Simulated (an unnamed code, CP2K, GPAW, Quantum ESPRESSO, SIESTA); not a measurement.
## One structure in several programs: ZnGe₃ (Pm-3m, 4 atoms in the cell)

Self-consistent single point.

```yaml
crystal:
  lattice:
    - [4.22236, 0.00000, 0.00000]
    - [0.00000, 4.22236, 0.00000]
    - [0.00000, 0.00000, 4.22236]
  atoms:
    - { symbol: Zn, position: [0.00000, 0.00000, 0.00000] }
    - { symbol: Ge, position: [0.00000, 0.50000, 0.50000] }
    - { symbol: Ge, position: [0.50000, 0.00000, 0.50000] }
    - { symbol: Ge, position: [0.50000, 0.50000, 0.00000] }
```

All programs got the same cell, k-point mesh and kind of occupations (in the unnamed code's words: kpoints.mp_grid.grid = 10 10 10; scf.occupations.method = gaussian; scf.occupations.width = 0.136 eV); potentials, basis and cutoffs are each program's usual ones.

```tsv
code	model	pressure (GPa)	k-points	cutoff
CP2K	PBEsol, GPW, DZVP-MOLOPT-SR-GTH basis, GTH-PBE potentials (GTH_POTENTIALS)	-0.99	504	grid 600 Ry
unnamed code	PBEsol, PAW files made with PBE	-4.24	56	420 eV
GPAW	PBEsol, GPAW PAW datasets PBEsol (made by gpaw-setup)	-4.45	56	800 eV
SIESTA	GGA PBEsol, numerical atomic orbitals DZP, PseudoDojo PBEsol standard norm-conserving potentials (rewritten from UPF to PSML)	-1.49	560	grid 350 Ry
Quantum ESPRESSO	PBEsol, PSlibrary ultrasoft (PBE) pseudopotentials	-4.58	56	50 Ry
```

The spread over the programs that give each value: pressure within 3.59 GPa.

The starting cell comes from a database of computed structures (which also holds hypothetical and non-ambient phases and stackings), without a prior relaxation at this level. On the unnamed code's run: In the base run, with a pressure of about -4 GPa the cell is away from its equilibrium volume at this level.

Problem. Why do the programs differ, and what cannot be compared?

Solution. Differences of this kind can come from the potentials, where these differ, and from what each basis and cutoff leave unconverged. The valence holds different numbers of electrons (CP2K 24, the unnamed code 54, GPAW 24, SIESTA 62, Quantum ESPRESSO 24). The zero of total energies and Fermi levels follows the potentials and each program's conventions, so they are not compared here. CP2K and SIESTA use small atom-centred bases, whose incompleteness enters pressures, forces and empty levels differently from a plane-wave cutoff. The unnamed code's pressure is given at a fixed set of plane waves, as the other plane-wave codes print theirs; with its correction for the finite basis it is -4.19 GPa. The programs reduce the same mesh by symmetry to different extents, which changes the work and not the result. In the pressure, CP2K (by 3.46) and SIESTA (by 2.96) lie more than 1 GPa from the median of the plane-wave programs.

Left out of this page: ABINIT (with a known weakness of the program); Elk and FLEUR (not drawn, or without a comparable value).

Keys are those of the unnamed code.
